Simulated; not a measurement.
A junction of AlP and GaP (zinc blende or diamond type) with the (001) plane, the lattice of GaAs, plain interfaces has a valence offset of +0.49 eV and a conduction offset of +0.30 eV (GaP less AlP; cell of 6/6 layers).

Plane-wave PAW runs of the program at 420 eV without spin–orbit coupling: superlattices relaxed at PBE give the line-up of the potential, and HSE06 the edges of the strained bulks, on coarser meshes and at the points of PBE's edges. Conduction edges are the lowest valleys, and lattices are PBE's, which mostly lie over measured ones. Materials are held in the type named, stable or not, and perovskites are cubic and untilted by symmetry.

The pair is picked from cases where an offset moves by 0.05 eV or more; larger jumps than 0.2 eV per 1 % of strain, or 0.6 eV, are left out as doubtful line-ups.

**Question.** How do they change on going to the lattice of Si, all else kept?

**Answer.** The valence offset stays within 0.05 eV, at +0.53 eV, and the conduction offset moves by +0.22 eV to +0.52 eV.
